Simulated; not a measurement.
The starting structures come from a database of crystals and need not be the phases stable at ambient conditions.

 Where the default PAW files enter, the runs use the earlier of the program's two default sets.

Consider the following.

```
AlGaN2
1.0
    3.14528     0.00000     0.00000
   -1.57264     2.72389     0.00000
    0.00000     0.00000     5.09689
Al Ga N
1 1 2
Direct
  0.00000   0.00000   0.99926
  0.66667   0.33333   0.49717
  0.66667   0.33333   0.11180
  0.00000   0.00000   0.62816
```

Space group of this cell: P3m1. The cell is taken as given.

All values below come from r2SCAN (plane waves, PAW).

The current runs along the normal of the first two printed vectors; no spin-orbit coupling. Scaled by the factor s: the length along the current (ions clamped). Meshes 12×12×6 and 12×12 across the current in all rows.

```
s     mean pressure (GPa)  slowest mid-gap decay constant κ (1/Å)
----  -------------------  --------------------------------------
0.97                  6.3                                   0.245
1.00                 -0.4                                   0.225
1.03                 -5.7                                       ?
```

### Question
Take the slope of the slowest mid-gap decay constant κ against ln s from the two given rows, extrapolate to s = 1.03, and say what the run there gives.

### Answer
Slope = (0.245 − 0.225) / ln 0.97 = -0.657 1/Å. The line gives 0.225 + (-0.657) × ln 1.03 = 0.206 1/Å. The run gives 0.205 1/Å, which agrees with the line within the rounding of the given values.
